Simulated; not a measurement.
Start of a relaxation of (MgS)2/(ZnSe)10 zinc blende (110) superlattice on Ge (MgS held in this type, which need not be the stable form) (the substrate's cell is 0.3 % off cubic on its mesh, so the two in-plane strains differ):

```
CELL_PARAMETERS angstrom
      4.07765     0.00000     0.00000
      0.00000     5.75065     0.00000
      0.00000     0.00000    24.27332
ATOMIC_POSITIONS crystal
  Mg 0.00000 0.00000 0.00000
  S  0.50000 0.25000 0.00000
  Mg 0.50000 0.50000 0.08251
  S  0.00000 0.75000 0.08251
  Zn 0.00000 0.00000 0.16551
  Se 0.50000 0.25000 0.16551
  Zn 0.50000 0.50000 0.24901
  Se 0.00000 0.75000 0.24901
  Zn 0.00000 0.00000 0.33251
  Se 0.50000 0.25000 0.33251
  Zn 0.50000 0.50000 0.41601
  Se 0.00000 0.75000 0.41601
  Zn 0.00000 0.00000 0.49950
  Se 0.50000 0.25000 0.49950
  Zn 0.50000 0.50000 0.58300
  Se 0.00000 0.75000 0.58300
  Zn 0.00000 0.00000 0.66650
  Se 0.50000 0.25000 0.66650
  Zn 0.50000 0.50000 0.75000
  Se 0.00000 0.75000 0.75000
  Zn 0.00000 0.00000 0.83350
  Se 0.50000 0.25000 0.83350
  Zn 0.50000 0.50000 0.91700
  Se 0.00000 0.75000 0.91700
```

These are PBE (plane waves to 420 eV, PAW) values and carry that method's errors. Scalar-relativistic, without spin–orbit coupling. Its k-point mesh 6×4×1, Fermi–Dirac width 0.01 eV.

Held fixed: cell quantities a, b, angles; free forces relaxed under 0.02 eV/Å.

Q: What does it relax into, and how much energy is released?

A: The energy falls by 0.152 eV, and the end has space group Pmn2_1, which the start had and the run cannot lower.

```
CELL_PARAMETERS angstrom
      4.07765     0.00000     0.00000
      0.00000     5.75065     0.00000
      0.00000     0.00000    24.19554
ATOMIC_POSITIONS crystal
  Mg 0.00000 0.02615 0.00125
  S  0.50000 0.26916 0.99929
  Mg 0.50000 0.52615 0.08126
  S  0.00000 0.76916 0.08322
  Zn 0.00000 0.99672 0.16485
  Se 0.50000 0.24588 0.16566
  Zn 0.50000 0.49517 0.24927
  Se 0.00000 0.74473 0.24844
  Zn 0.00000 0.99590 0.33207
  Se 0.50000 0.24454 0.33267
  Zn 0.50000 0.49617 0.41612
  Se 0.00000 0.74483 0.41577
  Zn 0.00000 0.99602 0.49934
  Se 0.50000 0.24472 0.49960
  Zn 0.50000 0.49602 0.58316
  Se 0.00000 0.74472 0.58291
  Zn 0.00000 0.99617 0.66639
  Se 0.50000 0.24483 0.66674
  Zn 0.50000 0.49590 0.75043
  Se 0.00000 0.74454 0.74984
  Zn 0.00000 0.99517 0.83324
  Se 0.50000 0.24473 0.83407
  Zn 0.50000 0.49672 0.91766
  Se 0.00000 0.74588 0.91685
```
